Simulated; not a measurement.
## A computed series for TiN: response to strain

Consider TiN in the rock salt structure (space group Fm-3m, No. 225; relaxed with 0.1 eV smearing).

```
CELL_PARAMETERS angstrom
      0.00000     2.12379     2.12379
      2.12379     0.00000     2.12379
      2.12379     2.12379     0.00000
ATOMIC_POSITIONS crystal
  Ti 0.00000 0.00000 0.00000
  N  0.50000 0.50000 0.50000
```

Cartesian axes are those of the cell as printed.

Strains are applied to the cell and any free atomic positions relax; under biaxial strain the out-of-plane vector relaxes too; under stress the whole cell relaxes.

All numbers come from Kohn–Sham DFT with the PBE functional, run with PAW and 420 eV plane waves, no spin-orbit coupling.

Candidates:
(a) uniaxial strain ε_zz = −0.97 %
(b) tensor shear ε_xz = −1.38 %
(c) biaxial strain −2.32 %, plane normal [001], relaxed out of plane
(d) uniaxial stress, 2 GPa compression along x
(e) biaxial strain +3.32 %, plane normal [110], relaxed out of plane

Notes on the quantities. energy relative to the base: free energy F.

### Question
Order them by energy relative to the base, highest first.

### Answer
(e) biaxial strain +3.32 %, plane normal [110], relaxed out of plane (+35 meV/atom), (c) biaxial strain −2.32 %, plane normal [001], relaxed out of plane (+23 meV/atom), (b) tensor shear ε_xz = −1.38 % (+3.8 meV/atom), (a) uniaxial strain ε_zz = −0.97 % (+1.7 meV/atom), (d) uniaxial stress, 2 GPa compression along x (+0.2 meV/atom)

A biaxial case was relaxed in a doubled cell and then solved in the primitive one. Beyond what the load breaks, stability against distortions was not tested. The base started in Pnma and relaxed to Fm-3m at this level. The final runs are not spin-polarised. An odd electron count without spin: TiN.
